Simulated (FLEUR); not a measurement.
## Several settings converged on PbTe (I4mm, 2 atoms in the cell)

```
PbTe
1.0
    0.00000     3.22031     3.22031
    3.22031     0.00000     3.22031
    3.22031     3.22031     0.00000
Te Pb
1 1
Direct
  0.50776   0.50776   0.49224
  0.00000   0.00000   0.00000
```

Base method: FLEUR with PBE, all-electron FLAPW (FLEUR), scalar-relativistic valence.

Base settings: Kmax = 3.8 1/bohr; GmaxXC = 15.2 1/bohr; xcFunctional = pbe; jspins = 1; l_soc = F; mode = hist; fermiSmearingEnergy = 0.00183747 Htr; mesh (inpgen div1-3) = 3 3 3; inpgen gamma flag = false; Gmax = 15.2 1/bohr.

Core times come from one kind of shared machine, to one figure; runs under 30 s give none.

**Shifted k-point meshes**

These shifted meshes hold neither Γ nor L. The band edges of rock-salt PbTe lie at L, so a gap read on these meshes is too large and falls as they get denser.

Only quantities that move along the ladder and can be compared are tabulated.

```tsv
kpt_div	free energy less the last step's (meV/atom)	gap on the mesh (eV)	core time / last (rough)
4 4 4	-3.26	1.348	0.06
6 6 6	-0.10	1.097	0.1
8 8 8	-0.20	0.953	0.3
12 12 12	0.00	0.838	1
```

Coarsest kpt_div that holds the free energy within 2 meV/atom of the last step, with all finer ones: 6 6 6, at about 0.1 of the last step's time; the step before is off by 3.3 meV/atom.

**The width of Fermi-Dirac smearing**

The mesh stays at the base's, so the ladder's end is converged at best in this setting alone.

Only quantities that move along the ladder and can be compared are tabulated.

| fermiSmearingEnergy | free energy less the last step's (meV/atom) | largest difference of a force vector from the last step's (eV/Å) |
|---|---|---|
| 0.0367493 Htr | -659.52 | 0.094 |
| 0.0183747 Htr | -83.01 | 0.032 |
| 0.00734986 Htr | -1.32 | 0.001 |
| 0.00367493 Htr | 0.00 | 0.000 |
| 0.00073499 Htr | 0.00 | 0.000 |

Widest fermiSmearingEnergy that holds the forces within 0.005 eV/Å of the last step, with all finer ones: 0.00734986 Htr; the step before is off by 0.032 eV/Å.

Widest fermiSmearingEnergy that holds the free energy within 1 meV/atom of the last step, with all finer ones: 0.00367493 Htr; the step before is off by 1.3 meV/atom.

On the base run: the starting cell has typed, rounded lattice constants, without a prior relaxation at this level. Its lattice was rescaled by up to half a per cent. One atom was moved a little off its site on purpose. Spin-orbit coupling is off. Values depend on the basis (sphere radii, cutoffs, local orbitals), which need not be converged. Another mesh or the band path of this cell gives a smaller gap, so this value is not converged in the mesh.

Left out of this page: 1 run of the series failed or unconverged.
